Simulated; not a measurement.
Start of a relaxation of SnSe2 on ZrSe2 (ZrSe2 octahedral (1T); SnSe2 octahedral (1T); layers strained to one cell):

```xyz
6
Lattice="3.7550 0.0000 0.0000 -1.8775 3.2520 0.0000 0.0000 0.0000 27.4400" Properties=species:S:1:pos:R:3 pbc="T T T"
Se     1.8775     1.0840     9.0000
Zr     0.0000     0.0000    10.5800
Se     0.0000     2.1680    12.1600
Se     1.8775     1.0840    15.2600
Sn     0.0000     0.0000    16.8500
Se     0.0000     2.1680    18.4400
```

The numbers are results of PBE+D3(BJ) (plane waves to 420 eV, PAW), not measurements. No spin–orbit coupling. Its k-point mesh 9×9×1, Fermi–Dirac width 0.01 eV. A dipole correction is on.

Held fixed: the whole cell; free forces relaxed under 0.012 eV/Å.

Question: What does it relax into, and how much energy is released?

Answer: The energy falls by 0.021 eV, and the end has space group P3m1, which the start had and the run cannot lower; the largest move of an atom within the cell is 0.115 Å (Se4).

```xyz
6
Lattice="3.7550 0.0000 0.0000 -1.8775 3.2520 0.0000 0.0000 0.0000 27.4400" Properties=species:S:1:pos:R:3 pbc="T T T"
Se     1.8775     1.0840     9.0718
Zr     0.0000     0.0000    10.6646
Se     0.0000     2.1680    12.2570
Se     1.8775     1.0840    15.1446
Sn     0.0000     0.0000    16.7650
Se     0.0000     2.1680    18.3870
```
